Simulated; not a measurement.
A structure of (Zr,Ta)N alloy cell Ta3Zr5N8 (rock salt start) off equilibrium:

```
CELL_PARAMETERS angstrom
      0.00010     4.53065     4.53065
      4.53065     0.00010     4.53065
      4.53065     4.53065     0.00010
ATOMIC_POSITIONS crystal
  Zr 0.00000 0.00000 0.00000
  Ta 0.00000 0.00000 0.50000
  Ta 0.00000 0.50000 0.00000
  Zr 0.00000 0.50000 0.50000
  Zr 0.50000 0.00000 0.00000
  Zr 0.50000 0.00000 0.50000
  Zr 0.50000 0.50000 0.00000
  Ta 0.50000 0.50000 0.50000
  N  0.24202 0.25000 0.25000
  N  0.25000 0.25798 0.75000
  N  0.25000 0.75000 0.25798
  N  0.24606 0.74606 0.74606
  N  0.75394 0.25394 0.25394
  N  0.75000 0.25000 0.74202
  N  0.75000 0.74202 0.25000
  N  0.75798 0.75000 0.75000
```

These are PBE (plane waves to 420 eV, PAW) values and carry that method's errors. Scalar-relativistic, without spin–orbit coupling; the runs are not spin-polarised. Its k-point mesh 5×5×5, Fermi–Dirac width 0.05 eV.

Q: What forces act on the atoms (eV/Å, in the order given), and what is the pressure?

A: 
```csv
atom,Fx,Fy,Fz
Zr1,0.000,0.000,0.000
Ta2,0.000,0.000,0.000
Ta3,0.000,0.000,0.000
Zr4,0.000,0.000,0.000
Zr5,0.000,0.000,0.000
Zr6,0.000,0.000,0.000
Zr7,0.000,0.000,0.000
Ta8,0.000,0.000,0.000
N9,-0.012,-0.053,-0.053
N10,0.053,0.012,0.053
N11,0.053,0.053,0.012
N12,-0.059,-0.059,-0.059
N13,0.059,0.059,0.059
N14,-0.053,-0.053,-0.012
N15,-0.053,-0.012,-0.053
N16,0.012,0.053,0.053
```

Pressure: -1.68 GPa.
